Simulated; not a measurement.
## CsPbBr3: response to strain

Consider CsPbBr$_{3}$ in the cubic perovskite structure (space group Pm-3m, No. 221; a = 5.770 Å). Axes: x, y, z lie along the cube axes.

Strains are applied to the cell and any free atomic positions relax; under biaxial strain the out-of-plane vector relaxes too.

All numbers come from LDA, no SOC.

Notes on the quantities. energy relative to the base: free energy F; in-plane stress: mean in-plane stress (compression positive).

| variant | energy relative to the base | out-of-plane strain | in-plane stress | band gap |
|---|---|---|---|---|
| base | 0 meV/atom | – | – | 1.17 eV |
| biaxial strain −2.50 %, plane normal [111], relaxed out of plane | +2.8 meV/atom | +3.88 % | +0.5 GPa | 1.05 eV |
| biaxial strain −2.00 %, plane normal [111], relaxed out of plane | +1.8 meV/atom | +3.09 % | +0.4 GPa | 1.07 eV |
| biaxial strain −1.50 %, plane normal [111], relaxed out of plane | +1.0 meV/atom | +2.28 % | +0.3 GPa | 1.09 eV |
| biaxial strain −1.00 %, plane normal [111], relaxed out of plane | +0.4 meV/atom | +1.52 % | +0.2 GPa | 1.11 eV |
| biaxial strain −0.50 %, plane normal [111], relaxed out of plane | +0.1 meV/atom | +0.76 % | +0.1 GPa | 1.14 eV |

Spin-orbit coupling, missing from the scalar runs, can matter with Pb. No phonon test of stability was made. Many cubic perovskites are stable only at high temperature; tilts and polar distortions were not tested. This is not the structure that CsPbBr3 has at room temperature and ambient pressure.
